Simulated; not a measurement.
Given:

```yaml
crystal:
  lattice:
    - [0.00000, 3.02171, 3.10640]
    - [3.02171, 0.00000, 3.10640]
    - [3.02171, 3.02171, 0.00000]
  atoms:
    - { symbol: In, position: [0.75000, 0.75000, 0.75000] }
    - { symbol: As, position: [0.00000, 0.00000, 0.00000] }
```

All values below come from PBEsol, rigid bands (plane waves, PAW, scalar-relativistic). Condition of this run: uniaxial stress zz = -1 GPa (compression positive) (the target of the relaxation). How the cell was made: cell and atoms relaxed with PBEsol, then loaded as said.

### Question
Is this a good metal at this level?

### Answer
No gap shows at this level, but r2SCAN opens one on the same cell, so the missing gap may be the functional's error (that test had no spin-orbit coupling). N(E_F) = 0.0045 states/eV a cell at 300 K and the Drude plasma energy along the best axis is 0.22 eV, against 9 to 13 eV for Cu, Ag and Al at such levels.

Spin-orbit coupling is left out; it can open or close a small gap.
